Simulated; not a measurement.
Consider C in the diamond structure (space group Fd-3m, No. 227; a = 3.5538 Å).

Perturbation: a hydrostatic pressure of 30 GPa.

Levels (PAW): PBEsol (420 eV, spin-orbit coupling left out); HSE06+SOC (420 eV, spin-orbit coupling included).

The geometry is relaxed with PBEsol.

PBEsol band gap: 4.17 eV
PBEsol valence-band top at Γ: 0.00, 0.00, 0.00 eV

Task: What does HSE06+SOC give at this geometry for the band gap and valence-band top at Γ?

Result: The band gap increases by 1.29 eV to 5.46 eV; the valence-band top at Γ (three highest Kramers pairs, from the VBM) changes from 0.00, 0.00, 0.00 eV to 0.00, 0.00, -0.01 eV. The threefold valence maximum splits by Δso ≈ 14 meV.

Single points use the geometry relaxed with PBEsol. HSE06 gaps are upper bounds (no full band path). The spin-orbit shifts are approximate. Load acts through the strain it causes; cell and atoms are relaxed under it. Stability against distortions was not tested. No other phases were tried under pressure.
